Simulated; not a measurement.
**Mn_Li (rock-salt LiF host)**

The numbers are results of PBE, PAW (plane waves to 420 eV), not measurements. The supercell holds 64 host sites (2×2×2 repeats of the unit cell), with a 2×2×2 shifted k-point sampling for the final energies. Site at the start: the Li site. Energies of charged states are corrected for periodic images (point charge plus alignment at distant sites). Dielectric constants: PBE linear response of the host. Host gap at this level: 8.83 eV. These values are not converged in cell size to better than tenths of an eV. Levels are measured in PBE's own, too narrow, gap. Spin–orbit coupling is left out, and no Hubbard U is applied to the open shells. Each state is the lowest found from its start.

Formation energies E_f are given with the Fermi level at the valence-band maximum. Chemical conditions: F-rich (Δμ(Li) = -5.89 eV, Δμ(Mn) = -9.84 eV, bounded by MnF3 (C2/c); only phases computed here count, gases as isolated molecules at 0 K). Reference phases: Li: bcc Li, Mn: fcc-type Mn, layered antiferromagnet.

```tsv
charge	moment (μB)	point group	largest move off a lattice site (Å)	image correction with alignment (eV)	E_f, F-rich (eV)	above the lowest spin state (eV)
+2	4.0	D4h	0.18	1.70	0.97	0.00
+2†	not spin-polarised	–	0.15	1.63	–	1.66
+1	5.0	Oh	0.12	0.62	3.25	0.00
+1	5.0	Oh	0.12	0.62	3.25	0.00
0	4.0	C3v	0.24	0.00	10.16	0.00
0	not spin-polarised	Oh	0.09	0.00	11.40	1.24
−1†	5.0	–	0.47	-0.17	–	0.00
−1†	5.0	–	0.47	-0.17	–	0.00
```

† Not settled in this cell, and not used for any transition level. Charge +2, not spin-polarised: a level filled in part (the +2 state with 4.0 μB is settled and gives the level below). Charge −1: carriers not clearly localised.

Point groups are those of the whole cell at tolerances of 0.03 and 0.1 Å ("near" where only the looser one holds); none is given for unsettled states.

Starting moments that weren't kept: charge +1 began with 1 μB and ended with 5.0; charge −1 began with 1 μB and ended with 5.0; charge −1 began with 3 μB and ended with 5.0.

Transition levels above the valence-band maximum: ε(+2/+1) = 2.28 eV; ε(+1/0) = 6.91 eV. With a charge missing or unsettled, these needn't be thermodynamic levels.

All states together cost very roughly 2.3 core-hours.
